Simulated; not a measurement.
Start of a relaxation of SnSe2 on SnSe2 on SnSe2 (SnSe2 octahedral (1T); facing atoms over hollows or bridges):

```
CELL_PARAMETERS angstrom
      3.82388     0.00000     0.00000
     -1.91194     3.31158     0.00000
      0.00000     0.00000    33.74000
ATOMIC_POSITIONS crystal
  Se 0.66667 0.33333 0.26675
  Sn 0.00000 0.00000 0.31387
  Se 0.33333 0.66667 0.36100
  Se 0.00000 0.00000 0.45287
  Sn 0.66667 0.33333 0.50000
  Se 0.33333 0.66667 0.54713
  Se 0.66667 0.33333 0.63900
  Sn 0.00000 0.00000 0.68613
  Se 0.33333 0.66667 0.73325
```

Computed with PBE+D3(BJ) (plane waves to 420 eV, PAW). Spin–orbit coupling is left out. Its k-point mesh 9×9×1, Fermi–Dirac width 0.01 eV. A dipole correction is on.

Held fixed: the whole cell; free forces relaxed under 0.012 eV/Å.

### Question
What does it relax into, and how much energy is released?

### Answer
The energy falls by 0.027 eV, and the end has space group P3m1, which the start had and the run cannot lower; the largest move of an atom within the cell is 0.261 Å (Se3).

```
CELL_PARAMETERS angstrom
      3.82388     0.00000     0.00000
     -1.91194     3.31158     0.00000
      0.00000     0.00000    33.74000
ATOMIC_POSITIONS crystal
  Se 0.66667 0.33333 0.27382
  Sn 0.00000 0.00000 0.32118
  Se 0.33333 0.66667 0.36874
  Se 0.00000 0.00000 0.45246
  Sn 0.66667 0.33333 0.49985
  Se 0.33333 0.66667 0.54742
  Se 0.66667 0.33333 0.63137
  Sn 0.00000 0.00000 0.67885
  Se 0.33333 0.66667 0.72630
```
